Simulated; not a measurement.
Consider the following.

End structure of the (101) surface of TaAs in its 1x1 cell (cut with top plane As, bottom plane As), outermost plane spacing 1.10 Å in the ideal cut:

```
CELL_PARAMETERS angstrom
      3.46288     0.00000     0.00000
      1.73144     6.11777     0.00000
      0.00000     0.00000    28.50000
ATOMIC_POSITIONS crystal
  As 0.19889 0.60220 0.27786
  Ta 0.55372 0.89260 0.30625
  Ta 0.80793 0.38416 0.32942
  As 0.00231 0.99538 0.36849
  As 0.27441 0.45120 0.39721
  Ta 0.61934 0.76131 0.41667
  Ta 0.89003 0.21994 0.44602
  As 0.08413 0.83174 0.48515
  As 0.35612 0.28777 0.51443
  Ta 0.70171 0.59657 0.53301
  Ta 0.96949 0.06102 0.56396
  As 0.16643 0.66716 0.60005
  As 0.43005 0.13990 0.63335
  Ta 0.77222 0.45557 0.65307
  Ta 0.05977 0.88044 0.67484
  As 0.22898 0.54200 0.72354
```

Model: 16-atom slab, As8Ta8, 12.5 Å thick at the start, 11x6x1 mesh, Fermi-Dirac 0.1 eV, dipole correction, single point; on the structure that PBE left under its start's symmetry; no spin, no spin-orbit, no U.

**Question.** What surface energy (mean of two unlike faces) does r2SCAN, at the PBE geometry give?

**Answer.** 2.36 J/m²

**Question.** Predict the work function of the top face from r2SCAN, at the PBE geometry.

**Answer.** 5.00 eV
